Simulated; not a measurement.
Given:

```yaml
crystal:
  lattice:
    - [-0.01827, 3.16925, 3.18688]
    - [3.16925, -0.01827, 3.18688]
    - [3.15098, 3.15098, 0.00000]
  atoms:
    - { symbol: Mg, position: [0.74941, 0.74941, 0.75059] }
    - { symbol: Mg, position: [0.25059, 0.25059, 0.24941] }
    - { symbol: Ge, position: [0.00000, 0.00000, 0.00000] }
```

The numbers are results of PBEsol with spin-orbit coupling, rigid bands (plane waves, PAW), not measurements. Condition of this run: uniaxial stress along [110] of 1 GPa (compression positive) (the target of the relaxation). Cell: cell and atoms relaxed with PBEsol, then loaded as said.

Is this a good metal at this level?

No. No gap shows, but r2SCAN opens one on the same cell, so the missing gap may be the functional's error (that test had no spin-orbit coupling). N(E_F) = 0.044 states/eV a cell at 300 K and the Drude plasma energy along the best axis is 0.31 eV, several times under that of a simple or noble metal.
